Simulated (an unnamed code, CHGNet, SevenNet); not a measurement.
HgO (P3₂21, No. 154; start mp-1077107; the hexagonal cinnabar-type phase): equilibrium lattice constant a by level of theory

No measured value is used here.

Q: Put these levels in order of the equilibrium lattice constant a that they give for HgO (P3₂21, No. 154; start mp-1077107; the hexagonal cinnabar-type phase), smallest first: CHGNet 0.3.0 (CHGNet), LDA (unnamed code), PBE-D3(BJ) (unnamed code), PBEsol (unnamed code), SevenNet-0 (SevenNet).

A: LDA (3.522 Å), PBEsol (3.614 Å), PBE-D3(BJ) (3.662 Å), CHGNet 0.3.0 (3.726 Å), SevenNet-0 (3.776 Å)

Density-functional levels without +SOC have no spin–orbit coupling. PBE-D3(BJ), CHGNet 0.3.0, PBEsol, SevenNet-0, LDA: the relaxation could not lower the start's symmetry, so the cell can be a saddle point above a distorted one. The unnamed code's density-functional and Hartree–Fock values are scalar-relativistic unless marked +SOC, with PAW data made under PBE.

Machine-learned potentials (CHGNet 0.3.0, SevenNet-0) are trained on DFT data, which may include these solids.

The start named mp-… is a Materials Project structure. The same phase is also described in P3₁21, its mirror image.
